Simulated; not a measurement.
ZnSiP2: pressure series

The parent structure is ZnSiP₂ in the chalcopyrite structure (space group I-42d, No. 122).

```xyz
8
Lattice="-2.7093 2.7093 5.2697 2.7093 -2.7093 5.2697 2.7093 2.7093 -5.2697" Properties=species:S:1:pos:R:3 pbc="T T T"
Zn     0.0000     2.7093     2.6349
Zn     0.0000     0.0000     0.0000
Si     2.7093     0.0000     2.6349
Si     0.0000     0.0000     5.2697
P      1.3547     1.4484    -1.3174
P      1.3547     1.2610     3.9523
P      3.9703     1.3547     1.3174
P     -1.2610     1.3547     6.5871
```

Cell and atoms are relaxed at each pressure.

Calculations: Kohn–Sham DFT with the PBE functional, run with PAW and 420 eV plane waves, no spin-orbit coupling.

```
pressure (GPa)  band gap (eV)
--------------  -------------
-1                       1.38
0                        1.36
3                           ?
7                        1.19
15                       1.02
```

Problem. Fit E_g = E₀ + αP + βP² to the rows shown and predict the withheld row.

Solution. Least squares on the printed values gives E₀ = 1.36 eV, α = -24.9 meV/GPa, β = 0.16 meV/GPa² (largest residual 0.00 eV); this predicts 1.28 eV, and the run gives 1.28 eV, in agreement.

Load acts through the strain it causes; cell and atoms are relaxed under it. Whether these cells are dynamically stable was not tested. No other phases were tried under pressure.
